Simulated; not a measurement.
Worked example: self-consistent single point of a (001) slab of VO2 (cut from a parent of space group no. 136; 18 atoms in the cell) in the unnamed code.

Method of the run: LDA (PW92), PAW files made with PBE (plane waves; the unnamed code).

This input was run:

Unnamed-code input:
```yaml
# VO2
crystal:
  lattice:
    - [4.412549, 0.000000, 0.000000]
    - [0.000000, 4.412549, 0.000000]
    - [0.000000, 0.000000, 13.611185]
  atoms:
    - { symbol: V, position: [0.000000, 0.000000, 0.332249], spin: 2.0 }
    - { symbol: V, position: [0.500000, 0.500000, 0.220407], spin: 2.0 }
    - { symbol: V, position: [0.000000, 0.000000, 0.555917], spin: 2.0 }
    - { symbol: V, position: [0.500000, 0.500000, 0.444083], spin: 2.0 }
    - { symbol: V, position: [0.000000, 0.000000, 0.779593], spin: 2.0 }
    - { symbol: V, position: [0.500000, 0.500000, 0.667751], spin: 2.0 }
    - { symbol: O, position: [0.299640, 0.299640, 0.332249] }
    - { symbol: O, position: [0.700360, 0.700360, 0.332249] }
    - { symbol: O, position: [0.200360, 0.799640, 0.220407] }
    - { symbol: O, position: [0.799640, 0.200360, 0.220407] }
    - { symbol: O, position: [0.299640, 0.299640, 0.555917] }
    - { symbol: O, position: [0.700360, 0.700360, 0.555917] }
    - { symbol: O, position: [0.200360, 0.799640, 0.444083] }
    - { symbol: O, position: [0.799640, 0.200360, 0.444083] }
    - { symbol: O, position: [0.299640, 0.299640, 0.779593] }
    - { symbol: O, position: [0.700360, 0.700360, 0.779593] }
    - { symbol: O, position: [0.200360, 0.799640, 0.667751] }
    - { symbol: O, position: [0.799640, 0.200360, 0.667751] }
basis:
  ecutwfc: 420.0
kpoints:
  mp_grid:
    grid: [5, 5, 1]
hamiltonian:
  xc: lda
  pseudopotentials:
    paw: { folder: ./paw }
    kind: paw
magnetization:
  spin_polarized: true
scf:
  occupations:
    method: cold
    width: 0.272
output:
  forces: true
  eigenvalues: true
  stress: true
```

Output (repeated stretches shortened):

```
SCF iter   1: F=—  HF=-23860.442682 eV  |F-HF|=—  |Δ(HF+E_count)|=         —  Δρ=1.16e-1 (↑1.16e-1 ↓8.04e-2)  dr2=9.97e1  dr2_m=3.83e0  M=5.958 μB ∫|m|=6.411 μB  β_m=0.30  ethr=3.10e-3  ⟨swp⟩=4.7  Hψ=3813  notcnv=0
Mixer restart at iter 1: flushing history
all-band conjugate gradients solve this SCF's bands
preconditioner: auto → LDOS
spin=Collinear: LDOS preconditioning applied to the charge; magnetization (m = ρ↑ − ρ↓) channel mixes plain (no charge-response kernel on spin).
   [... lines left out ...]
SCF iter  18: F=—  HF=-23831.612870 eV  |F-HF|=—  |Δ(HF+E_count)|=   1.07e-6  S|Δr|=    0.00e0  Δρ=1.07e-5 (↑1.07e-5 ↓6.40e-6)  dr2=5.30e-7  dr2_m=4.79e-8  M=5.996 μB ∫|m|=7.695 μB  β_m=0.79  ethr=8.81e-9  ⟨swp⟩=2.0  Hψ=1470  notcnv=0  defer=69
SCF iter  19: F=-23831.612870 eV  HF=-23831.612870 eV  |F-HF|=2.15e-9  |Δ(HF+E_count)|=   7.54e-8  S|Δr|=    0.00e0  Δρ=2.84e-6 (↑2.84e-6 ↓1.91e-6)  dr2=7.74e-9  dr2_m=1.16e-8  M=5.996 μB ∫|m|=7.695 μB  ethr=6.67e-11  ⟨swp⟩=9.3  Hψ=4997  notcnv=0
SCF 1 converged in 19 iterations: F = -23831.612870 eV  dr2 = 7.74e-9
Stability not checked (fill_not_monotonic)
Magnetization: 5.9965 μB (77.9982 up, 72.0018 down)
Absolute magnetization: 7.6947 μB (∫|ρ↑−ρ↓|, with the PAW one-centre terms)
Spin contamination: 0.1231 ħ² per cell (⟨S²⟩ above its minimum at these occupations)
Per-site moments (μB) at R_I (Å): [(0.6585760714562833, 0.7713087891878305), (1.0130270186984438, 0.7713087891878304), (0.8106672356487035, 0.7713087891878305), (0.8106672356487042, 0.7713087891878304), (1.0130270186984436, 0.7713087891878305), [...]
Free energy (F): -23831.612870 eV
Internal energy: -23831.560374 eV  (E = F + TS)
   [... lines left out ...]
Fermi energy:    5.565082 eV
   [... lines left out ...]
  atom  18  O      0.53044150    -0.53044150     0.15437359
--- Stress (GPa, compression-positive) ---
      -10.666608       0.000000       0.000000
        0.000000     -10.666608       0.000000
        0.000000      -0.000000     -20.952279
  P = ⅓ Tr σ = -14.0952 GPa (-140.952 kbar)
  The stress holds the Pulay correction. Without it, at fixed plane waves, as pw.x and ABINIT print it: P = -14.6659 GPa
```

The run converged in 19 iterations. 

The starting cell comes from a database of computed structures (which also holds hypothetical and non-ambient phases and stackings), without a prior relaxation at this level. The slab is cut from that crystal, and its faces are unrelaxed. Its lattice was rescaled in the plane by a random factor within 2.5 % of one. The magnetic order is the one reached from the typed start; others were not searched systematically. Forces in this geometry exceed 1 eV/Å. The stress is averaged over the whole cell, vacuum included, so it and P change with the thickness of the vacuum and are no pressure of bulk VO2. The Fermi energy isn't measured from the vacuum level and also shifts with that thickness.

These are the values that this program gave, and no reference: magnetic slabs can end in a higher state.

Cost on one core of a shared machine: roughly 60 s.
